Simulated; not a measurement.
# Si vacancy + C vacancy in 6H silicon carbide

These are PBE, PAW (plane waves to 420 eV) values and carry that method's errors. A supercell of 144 sites (3×2×1 repeats of a cell of 24 atoms) was used; the energies come from a 2×2×1 shifted sampling of its zone. Sites at the start: the Si(h) site; C(h) 1.90 Å away, along c. Finite-size correction: monopole term and site-potential alignment. Dielectric constants: PBE linear response of the host. Host gap at this level: 2.01 eV. These values are not converged in cell size to better than tenths of an eV. The semilocal functional narrows the gap, so deep levels can fall outside it. Spin–orbit coupling is left out. Each state is the lowest found from its start.

Formation energies E_f are given with the Fermi level at the valence-band maximum. Chemical conditions: C-rich (Δμ(C) = 0.00 eV, Δμ(Si) = -0.41 eV; only phases computed here count, gases as isolated molecules at 0 K); Si-rich (Δμ(C) = -0.41 eV, Δμ(Si) = 0.00 eV; only phases computed here count, gases as isolated molecules at 0 K). Reference phases: C: graphite, Si: silicon.

The name describes the start.

Charges with a result: +2, +1, 0, −1, −2. Others weren't obtained, and one of them could lie lower, also by skipping a charge.

```tsv
charge	moment (μB)	largest move off a lattice site (Å)	image correction with alignment (eV)	E_f, C-rich (eV)	E_f, Si-rich (eV)	above the lowest spin state (eV)
+2†	not spin-polarised	0.22	0.07	–	–	0.00
+2†	0.0	0.22	0.07	–	–	0.00
+1	1.0	0.20	-0.08	6.90	6.90	0.00
+1	1.0	0.20	-0.08	6.90	6.90	0.00
0	2.0	0.15	-0.01	7.37	7.37	0.00
0	not spin-polarised	0.16	0.00	7.56	7.56	0.19
−1	1.0	0.12	0.36	8.70	8.70	0.00
−1	1.0	0.12	0.36	8.70	8.70	0.00
−2	0.0	0.11	1.00	10.56	10.56	0.00
−2	not spin-polarised	0.11	1.01	10.56	10.56	0.00
```

† Not settled in this cell, so no level is given: charge +2: level within 0.1 eV of a band edge or past it.

Starting moments that weren't kept: charge +2 began with 2 μB and ended with 0.0; charge +1 began with 3 μB and ended with 1.0; charge −1 began with 3 μB and ended with 1.0; charge −2 began with 2 μB and ended with 0.0.

Transition levels above the valence-band maximum: ε(+1/0) = 0.47 eV; ε(0/−1) = 1.33 eV; ε(−1/−2) = 1.86 eV. On the lower envelope of the bound states, inside the gap: (+1/0) at 0.47 eV; (0/−1) at 1.33 eV; (−1/−2) at 1.86 eV.

Flagged in the runs: a host whose relaxation on this sampling wasn't shown to rest.

All states together cost roughly 5 core-hours.
